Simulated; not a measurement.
Consider CdS in the wurtzite structure (space group P6_3mc, No. 186).

```yaml
crystal:
  lattice:
    - [4.19656, 0.00000, 0.00000]
    - [-2.09828, 3.63433, 0.00000]
    - [0.00000, 0.00000, 6.82898]
  atoms:
    - { symbol: Cd, position: [0.66667, 0.33333, 0.00088] }
    - { symbol: Cd, position: [0.33333, 0.66667, 0.50088] }
    - { symbol: S, position: [0.66667, 0.33333, 0.62432] }
    - { symbol: S, position: [0.33333, 0.66667, 0.12432] }
```

Cartesian axes are those of the cell as printed.

Level of theory: PBE (PAW; 420 eV plane waves; spin-orbit coupling left out).

Strains are applied to the cell and any free atomic positions relax; under biaxial strain the out-of-plane vector relaxes too; under stress the whole cell relaxes.

One change was made to it. Results:

The band gap drops by 0.37 eV, from 1.11 eV to 0.74 eV; the electron mass goes from 0.12 mₑ along c, 0.13 mₑ across (at Γ) to 0.093 mₑ along c, 0.098 mₑ across (at Γ).

Question: Name the change that was made.
A. isotropic strain +5.22 %
B. uniaxial stress, 3 GPa tension along z
C. biaxial strain +2.80 %, plane normal [001], relaxed out of plane
D. strain tensor (xx, yy, zz, yz, xz, xy) = (−0.37, −1.97, −0.45, −1.13, −0.26, −0.95) %

Answer: A, isotropic strain +5.22 %. For comparison, the band gap in the other runs: strain tensor (xx, yy, zz, yz, xz, xy) = (−0.37, −1.97, −0.45, −1.13, −0.26, −0.95) % gives 1.11 eV; uniaxial stress, 3 GPa tension along z gives 0.94 eV; biaxial strain +2.80 %, plane normal [001], relaxed out of plane gives 1.00 eV.

Masses are band curvatures over ±0.01 Å⁻¹ around the edge. Stability under load was not tested beyond the relaxation.
